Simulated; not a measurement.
Response to strain in InP

Take InP in the zinc blende structure (space group F-43m, No. 216; a = 5.960 Å) as the base. Axes: x, y, z lie along the cube axes.

Strains are applied to the cell and any free atomic positions relax; under biaxial strain the out-of-plane vector relaxes too; under stress the whole cell relaxes.

Computed with PBE, PAW, 420 eV (no SOC).

Notes on the quantities. energy relative to the base: free energy F.

| variant | energy relative to the base | band gap | volume per atom | space group |
|---|---|---|---|---|
| base | 0 meV/atom | 0.44 eV | 26.46 Å³ | F-43m (No. 216) |
| biaxial strain −0.79 %, plane normal [001], relaxed out of plane | +0.9 meV/atom | 0.46 eV | 26.26 Å³ | I-4m2 (No. 119) |
| biaxial strain +0.48 %, plane normal [111], relaxed out of plane | ___ | ___ | ___ | R3m (No. 160) |
| uniaxial strain ε_xx = −3.90 % | +11 meV/atom | 0.54 eV | 25.43 Å³ | I-4m2 (No. 119) |
| uniaxial stress, 3 GPa tension along x | +12 meV/atom | 0.22 eV | 26.89 Å³ | I-4m2 (No. 119) |
| uniaxial stress, 5 GPa compression along z | +65 meV/atom | 0.11 eV | 25.43 Å³ | I-4m2 (No. 119) |

Some entries are withheld; estimate them.


- biaxial strain +0.48 %, plane normal [111], relaxed out of plane, energy relative to the base: +0.5 meV/atom
- biaxial strain +0.48 %, plane normal [111], relaxed out of plane, band gap: 0.38 eV
- biaxial strain +0.48 %, plane normal [111], relaxed out of plane, volume per atom: 26.64 Å³

Beyond what the load breaks, stability against distortions was not tested. A zero or small gap of InP under uniaxial stress, 3 GPa tension along x and InP under uniaxial stress, 5 GPa compression along z can be the functional's error rather than a property of the material.
